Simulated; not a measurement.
Take InSe (space group R3m, No. 160; layered, stacked along the Cartesian z axis) as the base.

```xyz
4
Lattice="2.0185 1.1654 8.3009 -2.0185 1.1654 8.3009 0.0000 -2.3307 8.3009" Properties=species:S:1:pos:R:3 pbc="T T T"
In     0.0000     0.0000    22.1086
In     0.0000     0.0000    24.9018
Se     0.0000     0.0000     9.5840
Se     0.0000     0.0000     4.2250
```

Level of theory: PBE-D3(BJ)/PAW, scalar-relativistic without spin-orbit coupling, earlier PAW set.

One change was made to it. Results:

| quantity | base | after |
|---|---|---|
| band gap | 0.30 eV | zero |
| lattice parameter a | 4.037 Å | 2.827 Å |

Q: Which of these changes matches the shifts?
A) pressure 7 GPa
B) pressure 100 GPa
C) pressure 50 GPa

A: C, pressure 50 GPa. For comparison, the lattice parameter a in the other runs: pressure 100 GPa gives 2.677 Å; pressure 7 GPa gives 3.851 Å.

The mesh was chosen for an insulator and is coarse for the gapless case. From pressure 50 GPa on, the axis ratios lie over 15 % from the base's, so the cell there is far from its starting form. Load acts through the strain it causes; cell and atoms are relaxed under it. No phonon test of stability was made. No other phases were tried under pressure. The final runs are not spin-polarised. A zero or small gap of InSe can be the functional's error rather than a property of the material.
